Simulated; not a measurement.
The starting structures come from a database of crystals and need not be the phases stable at ambient conditions.

By PBEsol, the system below comes out a metal.

Here is the system:

```xyz
1
Lattice="3.2816 0.0000 0.0000 -1.0939 3.0940 0.0000 1.0939 1.5470 2.6794" Properties=species:S:1:pos:R:3 pbc="T T T"
Sn     0.0000     0.0000     0.0000
```

Space group of this cell: Im-3m, bcc (W type). The cell is taken as given; by PBEsol its mean pressure is -2.1 GPa.

Level of theory: PBEsol (plane waves, PAW).

The current runs along the normal of the first two printed vectors; no spin-orbit coupling. Scaled by the factor s: all lengths (ions clamped). Meshes 22×22×22 and 30×30 across the current in all rows.

```tsv
s	mean pressure (GPa)	ballistic conductance per area (both spins) (× 10¹⁵ S/m²)
0.98	1.1	1.35
1.00	-2.1	1.26
1.02	-4.4	?
```

### Question
Take the slope of the ballistic conductance per area (both spins) against ln s from the two given rows, extrapolate to s = 1.02, and say what the run there gives.

### Answer
Slope = (1.35 − 1.26) / ln 0.98 = -4.45 × 10¹⁵ S/m². The line gives 1.26 + (-4.45) × ln 1.02 = 1.17 × 10¹⁵ S/m². The run gives 1.21 × 10¹⁵ S/m²: the conductance keeps falling as the cell grows, as the line says. The run lies slightly above the line; rounding of the printed values accounts for only part of this small gap.
